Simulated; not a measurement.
The structure below was relaxed with r2SCAN (PAW; 500 eV plane waves; spin-orbit coupling left out), at pressure 22.5 GPa.

```
CELL_PARAMETERS angstrom
      4.08312     0.00000     0.00000
      0.00000     4.08312     0.00000
      0.00000     0.00000     2.63185
ATOMIC_POSITIONS crystal
  Si 0.50000 0.50000 0.50000
  Si 0.00000 0.00000 0.00000
  O  0.80387 0.80387 0.50000
  O  0.30387 0.69613 0.00000
  O  0.69613 0.30387 0.00000
  O  0.19613 0.19613 0.50000
```

Question: Find the space group and the Wyckoff positions.

Answer: Space group P4₂/mnm (No. 136); a = b = 4.083 Å, c = 2.632 Å, α = β = γ = 90.00°

```tsv
atom	site	symmetry	x	y	z
Si	2a	m.mm	0.0000	0.0000	0.0000
O	4g	m.2m	0.1961	0.1961	0.5000
```

Question: Describe the coordination.

Answer: The crystal has 6 atoms in its conventional cell. Lattice parameters: a = 4.0831 Å, b = 4.0831 Å, c = 2.6319 Å, α = 90.00°, β = 90.00°, γ = 90.00°. Si has 6 O at 1.736–1.755 Å (octahedral). O sees 3 Si at 1.736–1.755 Å (trigonal planar). (Neighbours: up to the widest gap in distance over summed covalent radii, below 1.35, at either atom.)

Load acts through the strain it causes; cell and atoms are relaxed under it. Stability against distortions was not tested. No other phases were tried under pressure. The cell was made from SiO$_{2}$ in the rutile structure (space group P4_2/mnm, No. 136) by this change: pressure 22.5 GPa.
